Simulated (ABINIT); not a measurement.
**ABINIT run on MgH₂ (P4_2/mnm, 6 atoms in the cell): self-consistent single point**

Level of theory: PBE, norm-conserving pseudopotentials (PseudoDojo nc-sr-05 PBE standard) (plane waves; ABINIT).

Input as run:

```
# MgH2, PseudoDojo nc-sr-05 PBE standard
pp_dirpath "./"
pseudos "Mg.upf, H.upf"
acell 3*1.0
rprim
         8.4258787191    0.0000000000    0.0000000000
         0.0000000000    8.4258787191    0.0000000000
         0.0000000000    0.0000000000    5.6324609953
natom 6
ntypat 2
znucl 12 1
typat 1 1 2 2 2 2
xcart
         4.2129393596    4.2129393596    2.8162304976
         0.0000000000    0.0000000000    0.0000000000
         5.8607884607    5.8607884607    0.0000000000
         2.5650902585    2.5650902585    0.0000000000
         6.7780296180    1.6478491011    2.8162304976
         1.6478491011    6.7780296180    2.8162304976
ecut 42
ixc 11
occopt 3
tsmear 0.00036749
nband 17
kptopt 1
ngkpt 8 8 11
nshiftk 1
shiftk 0 0 0
nstep 60
tolvrs 1.0e-10
prtwf 0
prtden 0
prtvol 1
enunit 1
```

Log, with long lists cut:

```
 Symmetries : space group P4_2/m n m (#136); Bravais tP (primitive tetrag.)

 -outvars: echo values of preprocessed input variables --------
            acell      1.0000000000E+00  1.0000000000E+00  1.0000000000E+00 Bohr
             ecut      4.20000000E+01 Hartree
           enunit           1
              ixc          11
         kptrlatt        8    0    0      0    8    0      0    0   11
          kptrlen      6.19570709E+01
            natom           6
            nband          17
            ngfft          50      50      36
             nkpt          90
            nstep          60
             nsym          16
           ntypat           2
           occopt           3
            rprim      8.4258787191E+00  0.0000000000E+00  0.0000000000E+00
                       0.0000000000E+00  8.4258787191E+00  0.0000000000E+00
                       0.0000000000E+00  0.0000000000E+00  5.6324609953E+00
          spgroup         136
           tolvrs      1.00000000E-10
           tsmear      3.67490000E-04 Hartree
            typat      1  1  2  2  2  2
             xred      5.0000000000E-01  5.0000000000E-01  5.0000000000E-01
                       2.9670710333E-12  2.9670710333E-12 -4.4385606301E-12
                       6.9557000000E-01  6.9557000000E-01 -4.4385606301E-12
                       3.0443000000E-01  3.0443000000E-01 -4.4385606301E-12
                       8.0443000000E-01  1.9557000000E-01  5.0000000000E-01
                       1.9557000000E-01  8.0443000000E-01  5.0000000000E-01
            znucl       12.00000    1.00000

== DATASET  1 ==================================================================

 Exchange-correlation functional for the present dataset will be:
  GGA: Perdew-Burke-Ernzerhof functional - ixc=11
 Citation for XC functional:
  J.P.Perdew, K.Burke, M.Ernzerhof, PRL 77, 3865 (1996)

 Real(R)+Recip(G) space primitive vectors, cartesian coordinates (Bohr,Bohr^-1):
 R(1)=  8.4258787  0.0000000  0.0000000  G(1)=  0.1186820  0.0000000  0.0000000
 R(2)=  0.0000000  8.4258787  0.0000000  G(2)=  0.0000000  0.1186820  0.0000000
 R(3)=  0.0000000  0.0000000  5.6324610  G(3)=  0.0000000  0.0000000  0.1775423
 Unit cell volume ucvol=  3.9987900E+02 bohr^3
 Angles (23,13,12)=  9.00000000E+01  9.00000000E+01  9.00000000E+01 degrees

 getcut: wavevector=  0.0000  0.0000  0.0000  ngfft=  50  50  36
         ecut(hartree)=     42.000   => boxcut(ratio)=   2.03407

12 -101130 1 -1 1510                          pspcod,pspxc,lmax,lloc,mmax
     nproj     2     2

12 -101130 1 -1 1166                          pspcod,pspxc,lmax,lloc,mmax
     nproj     2     1

   4.77751497E+02                                ecore*ucvol(ha*bohr**3)

 newkpt: prtvol=0 or 1, do not print more k-points.
_setup2: Arith. and geom. avg. npw (full set) are    5198.786    5198.779

--- !BeginCycle
solver: {iscf: 7, nstep: 60, nline: 4, wfoptalg: 0, }
tolerances: {tolvrs: 1.00E-10, }
...

     iter   Etot(hartree)      deltaE(h)  residm     vres2
 ETOT  1  -121.11036624857    -1.211E+02 1.499E-01 9.635E+01
 ETOT  2  -121.16404837204    -5.368E-02 6.135E-03 1.411E+00
 ETOT  3  -121.16417649708    -1.281E-04 5.857E-04 8.499E-02
 ETOT  4  -121.16418176178    -5.265E-06 4.382E-04 1.354E-02
 ETOT  5  -121.16418310853    -1.347E-06 3.686E-04 7.841E-04
 ETOT  6  -121.16418318829    -7.977E-08 6.113E-04 1.443E-05
 ETOT  7  -121.16418318918    -8.824E-10 1.289E-04 1.484E-07
 ETOT  8  -121.16418318919    -1.570E-11 1.121E-04 2.087E-09
 ETOT  9  -121.16418318919     1.862E-12 2.278E-05 1.542E-11

 At SCF step    9       vres2   =  1.54E-11 < tolvrs=  1.00E-10 =>converged.

 Cartesian components of stress tensor (hartree/bohr^3)
  sigma(1 1)= -6.28458428E-05  sigma(3 2)=  0.00000000E+00
  sigma(2 2)= -6.28458428E-05  sigma(3 1)=  0.00000000E+00
  sigma(3 3)= -8.14170434E-05  sigma(2 1)=  0.00000000E+00

 ----iterations are completed or convergence reached----

 reduced coordinates (array xred) for    6 atoms
       0.500000000003      0.500000000003      0.499999999996
       0.000000000003      0.000000000003     -0.000000000004
       0.695570000004      0.695570000004     -0.000000000004
       0.304430000002      0.304430000002     -0.000000000004
       0.804430000002      0.195570000004      0.499999999996
       0.195570000004      0.804430000002      0.499999999996
 cartesian forces (eV/Angstrom) at end:
    1     -0.00000000000000    -0.00000000000000    -0.00000000000000
    2     -0.00000000000000    -0.00000000000000    -0.00000000000000
    3      0.01007901677688     0.01007901677688    -0.00000000000000
    4     -0.01007901677688    -0.01007901677688    -0.00000000000000
    5     -0.01007901677688     0.01007901677688    -0.00000000000000
    6      0.01007901677688    -0.01007901677688    -0.00000000000000
 frms,max,avg= 6.7193445E-03 1.0079017E-02   0.000E+00  0.000E+00  0.000E+00 e/A
 length scales=  1.000000000000  1.000000000000  1.000000000000 bohr
              =  0.529177208590  0.529177208590  0.529177208590 angstroms
 Fermi (or HOMO) energy (eV) =   0.90339   Average Vxc (eV)=  -8.70633
 Eigenvalues (   eV  ) for nkpt=  90  k points:
 kpt#   1, nband= 17, wtk=  0.00142, kpt=  0.0000  0.0000  0.0000 (reduced coord)
 -72.88892  -72.88782  -39.67947  -39.67947  -39.65624  -39.65624  -39.63599  -39.63306
  -5.94410   -0.82814   -0.82814    0.22719    5.37565    5.83117    9.99430    9.99430
  11.84766
 prteigrs : prtvol=0 or 1, do not print more k-points.

--- !EnergyTerms
comment             : Components of total free energy in Hartree
kinetic             :  7.03225263922027E+01
hartree             :  4.60101533487691E+01
xc                  : -1.73448316536153E+01
Ewald energy        : -5.28448979640997E+01
psp_core            :  1.19474014232499E+00
local_psp           : -1.31951404924336E+02
non_local_psp       : -3.65504685304369E+01
internal            : -1.21164183189191E+02
'-kT*entropy'       : -1.02446967223471E-15
total_energy        : -1.21164183189191E+02
total_energy_eV     : -3.29704509884444E+03
band_energy         : -2.86720038787681E+01
...

-Cartesian components of stress tensor (GPa)         [Pressure=  2.0311E+00 GPa]
- sigma(1 1)= -1.84898822E+00  sigma(3 2)=  0.00000000E+00
- sigma(2 2)= -1.84898822E+00  sigma(3 1)=  0.00000000E+00
- sigma(3 3)= -2.39537171E+00  sigma(2 1)=  0.00000000E+00

 Calculation completed.
```

The run converged in 9 iterations.

The starting cell comes from a database of computed structures (which also holds hypothetical and non-ambient phases and stackings), without a prior relaxation at this level. Its lattice was rescaled by a random factor within 2.5 % of one.

Cost on one core of a shared machine: roughly 5 min.
